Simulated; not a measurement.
A working input for AgBr (Fm-3m, 2 atoms in the cell) (DFT, PBE, plane waves, PAW files):

Input:
```yaml
# AgBr
crystal:
  lattice:
    - [0.000000, 2.928322, 2.928322]
    - [2.928322, 0.000000, 2.928322]
    - [2.928322, 2.928322, 0.000000]
  atoms:
    - { symbol: Ag, position: [0.000000, 0.000000, 0.000000] }
    - { symbol: Br, position: [0.500000, 0.500000, 0.500000] }
kpoints:
  mp_grid: { grid: [10, 10, 10] }
hamiltonian:
  xc: pbe
  pseudopotentials: { kind: paw }
scf:
  occupations: { method: fixed }
output:
  forces: true
  eigenvalues: true
  stress: true
```

The run converged in 6 iterations: free energy E − TS (on the zero of these files) -10374.3659 eV; top of the valence band (on the code's own zero) 7.22 eV; gap on the k-point mesh 0.69 eV; pressure -0.31 GPa. Each of these slips is then made, one at a time:

(1)
```diff
-  pseudopotentials: { kind: paw }
+  pseudopotentials: { kind: paw_fr }
+magnetization:
+  spin_orbit: true
```

(2)
```diff
-    - { symbol: Ag, position: [0.000000, 0.000000, 0.000000] }
+    - { symbol: ag, position: [0.000000, 0.000000, 0.000000] }
```

(3)
```diff
-  occupations: { method: fixed }
+  occupations: { method: fermi_dirac, width: 1.0 eV }
```

Problem. What happens in each case?

Solution. 
(1) Spin-orbit coupling without the non-collinear switch. The program stopped before any SCF iteration, with the message: Error: inconsistent input (magnetization.spin_orbit, magnetization.noncollinear): true requires noncollinear: true — spin–orbit coupling acts on 2-spinor wavefunctions; set both flags.

(2) A mistyped element symbol. The program stopped before any SCF iteration.
```
Error: YAML parse error: error: line 8 column 17: `ag` is not an element symbol (H … Og, case-exact)
  --> <input>:8:17
   |
 6 |     - [2.928322, 2.928322, 0.000000]
 7 |   atoms:
 8 |     - { symbol: ag, position: [0.000000, 0.000000, 0.000000] }
   |                 ^ `ag` is not an element symbol (H … Og, case-exact)
 9 |     - { symbol: Br, po [...]
```

(3) A smearing width that is far too large. The run converged in 7 iterations without an error; against the sound input the free energy goes down by 401 meV/atom and the pressure goes from -0.31 to 2.49 GPa.

The starting cell comes from a database of computed structures (which also holds hypothetical and non-ambient phases and stackings), without a prior relaxation at this level. Its lattice was rescaled by a random factor within 2.5 % of one. The program's pressure includes its estimate of the finite-basis (Pulay) stress.

Left out of this page: 4 runs of the series outside the window shown, repeating another row's setting, or not comparable.
